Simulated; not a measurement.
Cost and result by functional for the adsorption energy of OH on the 1x1 (0001) surface of hcp Ru, one in a 2x2 cell, started at the site 'bridge Ru-Ru (span 2.7 Å)', in the program (plane waves, PAW). Single points on the PBE structure, on one kind of machine; costs are rough ratios of the slab run's core time (references not counted) to the cheapest single point. r2SCAN's cost holds its higher cutoff (500 against 420 eV). Differences are taken against r2SCAN for comparison alone: no measured value is at hand, so the table doesn't rank accuracy.

Slab: 18 atoms, 6.3 Å thick at the start under the adsorbate (thin: gaps and levels are the slab's own); k 6x6x1, smearing 0.1 eV, dipole-corrected; 8 atoms held, the rest relaxed; no symmetry held; no spin, no spin-orbit, no U, no dispersion correction. At the end it is bonded to 2 Ru. In PBE it is, or lies within 0.03 eV of, the lowest of the starts that converged. These notes are the PBE run's. Adsorption energies are against H2O(g) − ½ H2(g). A negative adsorption energy means that the adsorbate is more stable on the surface than in its reference.

```json
[
 {"functional": "RPBE", "relative cost": "1", "adsorption energy (eV)": "0.11", "less r2SCAN (eV)": "0.41"},
 {"functional": "r2SCAN", "relative cost": "2", "adsorption energy (eV)": "-0.30", "less r2SCAN (eV)": "0.00"},
 {"functional": "PBE (the relaxed run's value)", "relative cost": "–", "adsorption energy (eV)": "-0.09", "less r2SCAN (eV)": "0.21"}
]
```

The values span 0.41 eV, while the single points' costs differ by a factor of roughly 2. Differences are of unrounded values.

The program is a quantum-chemistry and plane-wave code.
